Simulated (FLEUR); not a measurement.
**Short convergence ladders for a (001) slab of Sc (cut from a parent of space group no. 194; 2 atoms in the cell)**

```
Sc
1.0
    3.31993     0.00000     0.00000
   -1.65996     2.87514     0.00000
    0.00000     0.00000    16.64289
Sc
2
Direct
  0.66667   0.33333   0.57940
  0.33333   0.66667   0.42060
```

Base method: FLEUR with PBE, all-electron FLAPW (FLEUR, film geometry), scalar-relativistic valence.

Base settings: Kmax = 3.8 1/bohr; GmaxXC = 15.2 1/bohr; xcFunctional = pbe; jspins = 1; l_soc = F; mode = hist; fermiSmearingEnergy = 0.00367493 Htr; mesh (inpgen div1-3) = 5 5 1; inpgen gamma flag = false; Gmax = 15.2 1/bohr.

**The k-point mesh**

Moved along: kpt_gamma.

Only quantities that move along the ladder and can be compared are tabulated.

```csv
kpt_div,free energy less the last step's (meV/atom),largest difference of a force vector from the last step's (eV/Å)
2 2 1,-350.79,0.193
5 5 1,-13.06,0.009
7 7 1,1.55,0.000
10 10 1,0.60,0.002
13 13 1,-0.10,0.000
25 25 1,0.00,0.000
```

Coarsest kpt_div that holds the free energy within 1 meV/atom of the last step, with all finer ones: 10 10 1; the step before is off by 1.6 meV/atom.

Coarsest kpt_div that holds the forces within 0.005 eV/Å of the last step, with all finer ones: 7 7 1; the step before is off by 0.009 eV/Å.

**The setting dVac**

Moved along: dTilda.

The mesh stays at the base's, so the ladder's end is converged at best in this setting alone.

Only quantities that move along the ladder and can be compared are tabulated.

| dVac | free energy less the last step's (meV/atom) |
|---|---|
| 11.29 bohr | 3.61 |
| 11.79 bohr | 2.04 |
| 12.29 bohr | 1.41 |
| 13.79 bohr | 0.45 |
| 14.79 bohr | 0.13 |
| 16.79 bohr | 0.00 |

Coarsest dVac that holds the free energy within 0.5 meV/atom of the last step, with all finer ones: 13.79 bohr; the step before is off by 1.4 meV/atom.

On the base run: the starting cell has typed, rounded lattice constants, without a prior relaxation at this level. The slab is cut from that crystal, and its faces are unrelaxed. Its lattice was rescaled by up to half a per cent. Values depend on the basis (sphere radii, cutoffs, local orbitals), which need not be converged.

Left out of this page: 1 run of the series failed or unconverged.
